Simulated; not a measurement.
Data:

```
CELL_PARAMETERS angstrom
      0.00000     2.22857     2.14293
      2.22857     0.00000     2.14293
      2.22857     2.22857     0.00000
ATOMIC_POSITIONS crystal
  Al 0.00000 0.00000 0.00000
  N  0.25000 0.25000 0.25000
```

These are PBE with spin-orbit coupling, rigid bands (plane waves, PAW) values and carry that method's errors. Condition of this run: biaxial stress in (001) of -4.5 GPa (compression positive) (the target of the relaxation). Cell: cell and atoms relaxed with PBEsol, then loaded as said.

**Question.** Predict the electron conductivity mass (n e² τ/σ) at 300 K, by direction if it differs.

**Answer.** 0.35 (x), 0.35 (y), 0.49 (z) mₑ.

**Question.** What conductivity effective mass do dilute holes have at 300 K?

**Answer.** 1.54 (x), 1.54 (y), 1.07 (z) mₑ.

**Question.** And the band gap?

**Answer.** 3.11 eV at this level; semilocal functionals usually fall short of the measured gap.

Rigid bands, one relaxation time for all states, no polarons. Geometry: cell and atoms relaxed with PBEsol.
